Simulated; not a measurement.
**Report: wurtzite CdS (P6_3mc), hydrostatic pressure**

Cell and atoms are relaxed with PBEsol to each stress (compression positive); bands and masses by PBE with spin-orbit coupling, rigid bands (plane waves, PAW).

```cif
data_Cd2S2
_chemical_formula_sum 'Cd2 S2'
_space_group_name_H-M_alt 'P 1'
_space_group_IT_number 1
_cell_length_a 4.12381
_cell_length_b 4.12381
_cell_length_c 6.71000
_cell_angle_alpha 90.000
_cell_angle_beta 90.000
_cell_angle_gamma 120.000
loop_
_space_group_symop_operation_xyz
  'x, y, z'
loop_
_atom_site_label
_atom_site_type_symbol
_atom_site_fract_x
_atom_site_fract_y
_atom_site_fract_z
_atom_site_occupancy
Cd1 Cd 0.33333 0.66667 0.99925 1
Cd2 Cd 0.66667 0.33333 0.49925 1
S1 S 0.33333 0.66667 0.37575 1
S2 S 0.66667 0.33333 0.87575 1
```

```csv
stress (GPa),ln(V/V₀) (%),gap (eV),mean mₑ*
-2.40,4.34,1.120,0.139
-1.60,2.78,1.156,0.142
-0.80,1.35,1.191,0.144
0,0,1.222,0.146
0.80,-1.27,1.252,0.148
1.60,-2.46,1.278,0.149
3.20,-4.70,1.328,0.152
4.80,-6.73,1.372,0.155
```

 Masses are conductivity masses at 300 K in electron masses, harmonic means over x, y and z.

Question: Estimate the bulk modulus from the two loads next to zero.

Answer: B ≈ −Δp/Δln V = 1.60 GPa/2.62 % = 61 GPa (PBEsol), a mean over this interval.

Question: How fast does the gap move on either side of zero load?

Answer: Under tension, (1.156 − 1.222) eV over -1.60 GPa = 41 meV/GPa, or about -2.4 eV per unit ln V; under compression, (1.278 − 1.222) eV over 1.60 GPa = 35 meV/GPa, or about -2.3 eV per unit ln V. The two slopes part by 6 meV/GPa. The gap's rise per GPa shrinks steadily from the top of the table to the bottom, so the curvature is real. Per unit ln V the slopes are nearly equal: the crystal stiffens under pressure, so each further GPa changes the volume less.

Masses are those of dilute carriers in rigid bands with one relaxation time, without polarons. Third decimals of gaps are kept for the arithmetic. Every relaxation keeps the wurtzite phase (space group P6_3mc under this load), so a transition, a distortion that breaks the symmetry or fracture can't show.
